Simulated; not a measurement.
The reference is Gd in the hcp (Mg type) structure (space group P6_3/mmc, No. 194; a = 3.655 Å, c = 5.848 Å; ferromagnetic; relaxed with 0.1 eV smearing). Axes: x lies along a and z along c of the hexagonal cell.

Level of theory: PBE, no SOC.

Base values:

The volume per atom is 33.84 Å³.

Perturbation: uniaxial stress, 0.5 GPa tension along x, with the cell and atoms free to relax against it.

**Question.** Estimate the effect on the energy relative to the base.

**Answer.** The energy increases by 0.5 meV/atom.

**Question.** Predict the new volume per atom.

**Answer.** The volume per atom goes up by 0.18 Å³ to 34.02 Å³.

The magnetic state is the one reached from the starting moments; the real material's order can differ, and small cells can't hold many antiferromagnetic ones. The state of the 4f shell was not checked for lower solutions. Load acts through the strain it causes; cell and atoms are relaxed under it. Stability under load was not tested beyond the relaxation.
